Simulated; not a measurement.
End structure of O on monolayer 1H MoS2, one in a 3x3 cell, started at the site 'top S':

```xyz
28
Lattice="9.5540 0.0000 0.0000 -4.7770 8.2740 0.0000 0.0000 0.0000 22.5000" Properties=species:S:1:pos:R:3 pbc="T T T"
Mo    -0.0299     1.8586    11.2360
Mo    -1.5850     4.6037    11.2473
Mo    -3.1847     7.3229    11.2361
Mo     3.2145     1.8586    11.2360
Mo     1.5923     4.5967    11.2500
Mo    -0.0024     7.3587    11.2505
Mo     6.3693     1.8329    11.2473
Mo     4.7696     4.6037    11.2473
Mo     3.1870     7.3587    11.2505
S      1.5923     0.9221    12.7184
S     -0.0020     3.6803    12.8151
S     -1.5932     6.4361    12.8154
S      4.7782     0.9238    12.8154
S      3.1867     3.6803    12.8151
S      1.5923     6.4379    12.8123
S      7.9604     0.9238    12.8154
S      6.3693     3.6801    12.8073
S      4.7779     6.4361    12.8154
S      1.5923     0.9220     9.7054
S      0.0005     3.6955     9.6756
S     -1.5786     6.4309     9.6758
S      4.7902     0.9138     9.6758
S      3.1842     3.6955     9.6756
S      1.5923     6.4382     9.6915
S      7.9484     0.9138     9.6758
S      6.3693     3.6800     9.6900
S      4.7633     6.4309     9.6758
O      1.5923     0.9222    14.2049
```

Model: 28-atom slab, 2x2x1 mesh, Fermi-Dirac 0.01 eV, dipole correction, single point; on the structure that PBE left under its start's symmetry; spin-polarised, no spin-orbit, no U, no dispersion correction. The starting moment vanished. The program's check for a lower electronic state was not made.

A negative adsorption energy means that the adsorbate is more stable on the surface than in its reference.

### Question
What is the computed adsorption energy against ½ O2(g) at the same level (HSE06, at the PBE geometry and the start's symmetry)?

### Answer
-0.35 eV

### Question
Give the change of the step from the bottom to the top vacuum level, against the clean slab at the level HSE06, at the PBE geometry and the start's symmetry.

### Answer
0.55 eV
